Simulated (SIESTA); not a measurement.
## A short convergence ladder for InSb (F-43m, 2 atoms in the cell)

```
InSb
1.0
    0.00000     3.23028     3.23028
    3.23028     0.00000     3.23028
    3.23028     3.23028     0.00000
In Sb
1 1
Direct
  0.00000   0.00000   0.00000
  0.25000   0.25000   0.25000
```

Base method: LDA PW92, numerical atomic orbitals DZP, PseudoDojo LDA standard norm-conserving potentials (rewritten from UPF to PSML) (SIESTA 5.4.2).

Base settings: XC.functional = LDA; XC.authors = PW92; potentials = PseudoDojo LDA standard; PAO.BasisSize = DZP; PAO.EnergyShift = 0.01 Ry; MeshCutoff = 350 Ry; kgrid.MonkhorstPack = 7 7 7; OccupationFunction = FD; ElectronicTemperature = 116.05 K; MaxSCFIterations = 150.

Core times come from one kind of shared machine, to one figure; runs under 30 s give none.

**The size of a vacancy's supercell**

On InSb (F-43m, 4 atoms in the cell), and larger cells.

Steps: 2 x 1 x 1 supercell, one In atom taken out, nothing relaxed; 2 x 2 x 1 supercell, one In atom taken out, nothing relaxed; and so on, with the mesh thinned in proportion.

Only quantities that move along the ladder and can be compared are tabulated.

```csv
atoms,energy of the cell with the vacancy less the whole one (holds the removed atom on the program's zero: only its change counts) (eV),core time / last (rough)
4,1804.799,0.4
8,1804.860,0.7
16,1804.876,1
```

Smallest size that holds the energy of the cell with the vacancy less the whole one (holds the removed atom on the program's zero: only its change counts) within 0.05 eV of the last step, with all finer ones: 8; the step before is off by 0.077 eV. The last step, of 16 atoms, is itself a small cell in which the vacancy still lies close to its periodic images, so this does not show convergence to an isolated vacancy.

On the base run: the starting cell has typed, rounded lattice constants, without a prior relaxation at this level. Its lattice was rescaled by up to half a per cent. Values carry the incompleteness of an atom-centred basis. The run gives no clean gap (levels at the Fermi energy touch, overlap or are partly filled at this smearing), which alone does not show that the compound is a metal.
